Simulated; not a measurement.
NaH (rock salt), cell Na32H32, at 450 K and a fixed volume of 14.53 Å³/atom (total pressure 1.0 GPa in the classical run, on this k-sampling). The numbers are results of PBE (plane waves, PAW), not measurements. k-points: Γ only. The nuclei were sampled twice by Langevin dynamics: as classical particles (3.0 ps), and as quantum particles by path-integral MD with a ring of 6 beads (1.1 ps). The classical run's thermal shifts were scaled from its mean of 446 K to the target. k_BT = 38.8 meV.

Task: Are classical nuclei good enough here for the energy, the pressure and the atoms' spread?

Result: The quantum kinetic energy is 1.21 times 3k_BT/2; the total energy differs by +23 ± 2 meV/atom and the pressure by +0.28 ± 0.03 GPa. U_iso of H goes from 0.029 Å² to 0.037 Å²; U_iso of Na is 0.024 Å² and 0.023 Å², the same within the sampling noise. Classical nuclei err noticeably.
